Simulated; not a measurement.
zinc blende CdTe, (110) cell, strained to Sn +3.0% (held in plane at the lattice of Sn strained by +3 %) (the substrate's cell is 0.1 % off cubic on its mesh, so the two in-plane strains differ): strain +3.68 and +3.54 % in plane, -2.72 % along the normal after relaxing.

```
CELL_PARAMETERS angstrom
      4.85170     0.00000     0.00000
      0.00000     6.85157     0.00000
      0.00000     0.00000     4.55188
ATOMIC_POSITIONS crystal
  Cd 0.00000 0.00498 0.00000
  Te 0.50000 0.24502 0.00000
  Cd 0.50000 0.50498 0.50000
  Te 0.00000 0.74502 0.50000
```

Methods: PBE (plane waves to 420 eV, PAW); r2SCAN (plane waves to 500 eV, PAW); PBE with spin-orbit coupling (plane waves to 420 eV, PAW); HSE06 (plane waves to 420 eV, PAW); HSE06 with spin-orbit coupling (plane waves to 420 eV, PAW). Geometries and values that name no level are of the first. Values not marked SOC have no spin–orbit coupling. Its k-point mesh 7×5×7, Fermi–Dirac width 0.01 eV. HSE06 ran on meshes of its own (4×3×5, 4×3×4); its edges and gaps are taken over the mesh and over extra points off it, mostly where PBE has its edges.

All levels ran on one geometry.

| level | mesh | gap (eV) | valence edge over the mean potential (eV) | conduction edge (eV) |
|---|---|---|---|---|
| PBE | 7×5×7 | 0.28 | -0.26 | 0.01 |
| r2SCAN | 7×5×7 | 0.73 | -0.51 | 0.22 |
| HSE06 | 4×3×5 | 1.06 | -0.73 | 0.33 |
| PBE+SOC | 7×5×7 | 0.09 | – | – |
| HSE06+SOC | 4×3×4 | 0.85 | -0.50 | 0.34 |
